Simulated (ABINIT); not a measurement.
Worked example: self-consistent single point of BPO4 (P1, 6 atoms in the cell) in ABINIT.

Level of theory: PBEsol, norm-conserving pseudopotentials (PseudoDojo nc-sr-04 PBEsol standard) (plane waves; ABINIT 10.0.3).

The change in words: atoms moved at random. Reference geometry:
```
BPO4
1.0
   -2.13000     2.13000     3.26259
    2.13000    -2.13000     3.26259
    2.13000     2.13000    -3.26259
B P O
1 1 4
Direct
  0.25000   0.75000   0.50000
  0.00000   0.00000   0.00000
  0.26534   0.38482   0.39680
  0.61518   0.01198   0.88052
  0.98802   0.86854   0.60320
  0.13146   0.73466   0.11948
```

Reference input (self-consistent single point, DFT, PBEsol, plane waves, norm-conserving pseudopotentials (PseudoDojo nc-sr-04 PBEsol standard)): pseudos = [B.upf, P.upf, O.upf]; ecut = 42 Ha; occopt = 1; ngkpt = 6 6 6; nshiftk = 1; shiftk = 0 0 0; potentials = PseudoDojo nc-sr-04 PBEsol standard; nband = 20; kptopt = 1; nstep = 50; tolvrs = 1e-11; diemac = 12. This run's input differs from it in these lines:

```diff
@@ -13,8 +13,8 @@
 xred
-         0.2500000000    0.7500000000    0.5000000000
-         0.0000000000    0.0000000000    0.0000000000
-         0.2653400000    0.3848200000    0.3968000000
-         0.6151800000    0.0119800000    0.8805200000
-         0.9880200000    0.8685400000    0.6032000000
-         0.1314600000    0.7346600000    0.1194800000
+         0.2590800000    0.7431700000    0.4917300000
+         0.9789700000    0.9828560000    0.9632960000
+         0.2745860000    0.3958630000    0.4236550000
+         0.6216490000    0.0183180000    0.8965740000
+         0.9845850000    0.8682740000    0.6044780000
+         0.1311300000    0.7415200000    0.1202680000
 ecut 42
```

Output (repeated stretches shortened):

```
--- !BeginCycle
solver: {iscf: 7, nstep: 50, nline: 4, wfoptalg: 0, }
tolerances: {tolvrs: 1.00E-11, }
...

     iter   Etot(hartree)      deltaE(h)  residm     vres2
 ETOT  1  -75.662835786838    -7.566E+01 1.266E-01 9.002E+02
 ETOT  2  -75.763857602291    -1.010E-01 2.159E-02 7.143E+02
 ETOT  3  -75.963337129618    -1.995E-01 2.220E-02 4.093E+00
 ETOT  4  -75.964381759699    -1.045E-03 9.437E-03 3.394E-01
 ETOT  5  -75.964418108295    -3.635E-05 5.659E-03 1.227E-01
   [... 6 lines left out ...]
 ETOT 12  -75.964437019642    -3.283E-12 2.598E-04 8.163E-09
 ETOT 13  -75.964437019642    -7.248E-13 3.461E-04 1.172E-09
 ETOT 14  -75.964437019643    -3.553E-13 2.096E-04 2.804E-11
 ETOT 15  -75.964437019644    -1.492E-12 2.596E-04 7.673E-12
 At SCF step   15       vres2   =  7.67E-12 < tolvrs=  1.00E-11 =>converged.

 Cartesian components of stress tensor (hartree/bohr^3)
  sigma(1 1)= -6.44478977E-04  sigma(3 2)=  8.50724108E-05
  sigma(2 2)= -5.88584510E-04  sigma(3 1)=  5.40066440E-04
  sigma(3 3)= -6.87047357E-04  sigma(2 1)=  1.14247043E-04

 ----iterations are completed or convergence reached----

 reduced coordinates (array xred) for    6 atoms
       0.259080000000      0.743170000000      0.491730000000
       0.978970000000      0.982856000000      0.963296000000
       0.274586000000      0.395863000000      0.423655000000
       0.621649000000      0.018318000000      0.896574000000
       0.984585000000      0.868274000000      0.604478000000
       0.131130000000      0.741520000000      0.120268000000
 cartesian forces (eV/Angstrom) at end:
   [... lines left out ...]
 Fermi (or HOMO) energy (hartree) =   0.05260   Average Vxc (hartree)=  -0.37720
   [... lines left out ...]
total_energy        : -7.59644370196442E+01
total_energy_eV     : -2.06709745545033E+03
band_energy         : -7.57895949403064E+00
...

-Cartesian components of stress tensor (GPa)         [Pressure=  1.8831E+01 GPa]
- sigma(1 1)= -1.89612230E+01  sigma(3 2)=  2.50291632E+00
- sigma(2 2)= -1.73167512E+01  sigma(3 1)=  1.58893006E+01
- sigma(3 3)= -2.02136277E+01  sigma(2 1)=  3.36126350E+00

 Calculation completed.
```

The run converged in 15 iterations. Against the reference run the free energy rises by 118 meV/atom, the pressure goes from 17.29 to 18.83 GPa, the largest force goes from 1.373 to 8.875 eV/Å and the gap on the mesh goes from 8.059 to 7.376 eV.

The starting cell comes from a database of computed structures (which also holds hypothetical and non-ambient phases and stackings), without a prior relaxation at this level. Its lattice was rescaled by a random factor within 2.5 % of one. For this run, on top of that: atoms moved at random. With a pressure of about 19 GPa the cell is away from its equilibrium volume at this level. Forces in this geometry exceed 1 eV/Å.

Cost on one core of a shared machine: roughly 5 min.
